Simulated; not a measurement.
```xyz
16
Lattice="0.0000 5.6861 5.6861 5.6827 0.0034 5.6827 5.6827 5.6827 0.0034" Properties=species:S:1:pos:R:3 pbc="T T T"
Ga     0.0039     0.0000     0.0000
Ga     2.8419     2.8418    -0.0564
Ga     2.8419    -0.0564     2.8418
In     5.7362     2.8430     2.8430
Ga    -0.0591     2.8430     2.8430
Ga     2.8419     5.7425     2.8443
Ga     2.8419     2.8443     5.7425
Ga     5.6907     5.6861     5.6861
As     1.4220     1.4235     1.4235
As     4.2020     4.3158     1.3703
As     4.2020     1.3703     4.3158
P      7.1593     4.3207     4.3207
As     1.4220     4.2626     4.2626
P      4.2608     7.1065     4.2657
P      4.2608     4.2657     7.1065
P      7.1593     7.0515     7.0515
```

The mixing enthalpy is taken against the end members in the zinc blende type, relaxed in the same cell and mesh.

Values marked by level come from PBE (plane waves to 420 eV, PAW); HSE06 (plane waves to 420 eV, PAW). Geometries and values that name no level are of the first. Spin–orbit coupling is left out; PBE gaps are too small against experiment. Its k-point mesh 4×4×4, Fermi–Dirac width 0.01 eV. HSE06 ran on meshes of its own (3×3×3); its edges and gaps are taken over the mesh and over extra points off it, mostly where PBE has its edges.

Question: Give the composition and order of this alloy cell, and its volume, bond lengths, mixing enthalpy and gap.

Answer: A 16-atom cell of (Ga,In)(As,P) started in the zinc blende structure, site fractions Ga 0.875, In 0.125, As 0.500, P 0.500, short-range order -0.14 among the nearest Ga/In sites and 0 among the nearest As/P sites (0 is random, a negative value favours unlike neighbours), space group Imm2 at the end, an ordered arrangement that its symmetry holds.
```
Item                                                                                                    Value
----------------------------------------------------------  -------------------------------------------------
volume per atom                                                                                      22.94 Å³
As–Ga bonds                                                      2.472 Å on average, from 2.437 to 2.495 (14)
Ga–P bonds                                                       2.424 Å on average, from 2.397 to 2.466 (14)
In–P bonds                                                        2.528 Å on average, from 2.528 to 2.528 (2)
As–In bonds                                                       2.587 Å on average, from 2.587 to 2.587 (2)
mixing enthalpy per site of the first mixed sublattice                                                 49 meV
departure of the mean lattice parameter from Vegard's line  under 0.15 %, inside the noise of the relaxations
PBE gap over the mesh and listed points off it                                                        0.46 eV
HSE06 gap (3×3×3 mesh)                                                                                1.29 eV
```
